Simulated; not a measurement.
Start of a relaxation of rock salt BaO, (001) cell, strained to AgBr (held in plane at the lattice of AgBr):

```
CELL_PARAMETERS angstrom
      4.12950     0.00000     0.00000
      0.00000     4.12950     0.00000
      0.00000     0.00000     5.44900
ATOMIC_POSITIONS crystal
  Ba 0.00000 0.00000 0.00000
  O  0.50000 0.50000 0.00000
  Ba 0.50000 0.50000 0.50000
  O  0.00000 0.00000 0.50000
```

These are PBE (plane waves to 420 eV, PAW) values and carry that method's errors. Spin–orbit coupling is left out. Its k-point mesh 8×8×6, Fermi–Dirac width 0.01 eV.

Held fixed: cell quantities a, b, angles; free forces relaxed under 0.01 eV/Å.

What does it relax into, and how much energy is released?

The energy falls by 0.004 eV, and the end has space group I4/mmm, which the start had and the run cannot lower.

```
CELL_PARAMETERS angstrom
      4.12950     0.00000     0.00000
      0.00000     4.12950     0.00000
      0.00000     0.00000     5.39136
ATOMIC_POSITIONS crystal
  Ba 0.00000 0.00000 0.00000
  O  0.50000 0.50000 0.00000
  Ba 0.50000 0.50000 0.50000
  O  0.00000 0.00000 0.50000
```
